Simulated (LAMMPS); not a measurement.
Crystal growth and melting at the (001) interface of ZnS (zinc blende) with its melt.

Computed with classical MD, pair style sw, file CdTeZnSeHgS0.sw (LAMMPS).

| T (K) | speed | direction |
|---|---|---|
| 1400 | 32 ± 3 m/s | the crystal grows |
| 1900 | 31 ± 2 m/s | the crystal grows |
| 2000 | 23 ± 1 m/s | the crystal grows |

Caution: at ambient pressure real ZnS sublimes or decomposes before or as it melts, so this liquid is the model's.

Caution: in nature this polymorph isn't the stable one over the whole range of temperature at this pressure, and short runs keep a crystal in its starting form.

The ± values are statistical; the model's systematic error is not in them.
